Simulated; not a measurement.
The parent structure is TaC in the rock salt structure (space group Fm-3m, No. 225; a = 4.476 Å).

(Cell as relaxed with PBE.)

Levels (PAW, earlier PAW set): PBE (420 eV, without spin-orbit coupling); r2SCAN (500 eV, no spin-orbit coupling).

Each level relaxes its own structure.

```csv
base,PBE,r2SCAN
volume per atom,11.21 Å³,11.11 Å³
lattice parameter a,4.476 Å,4.463 Å
band gap,zero,zero
```

Now apply this change: every Ta is replaced by W, then cell and atoms are relaxed.

| quantity | PBE | r2SCAN |
|---|---|---|
| lattice parameter a | 4.380 Å | 4.365 Å |
| band gap | zero | zero |

PBE's lattice parameter a lies 0.015 Å above r2SCAN's (0.3 %); the two agree on the band gap. Neither level is exact; r2SCAN is the comparison here, not a measurement.

No phonon test of stability was made. WC is kept in the rock salt structure here; its stable form at room temperature is hexagonal, so these values are not those of ordinary tungsten carbide. The final runs are not spin-polarised. An odd electron count without spin: TaC.
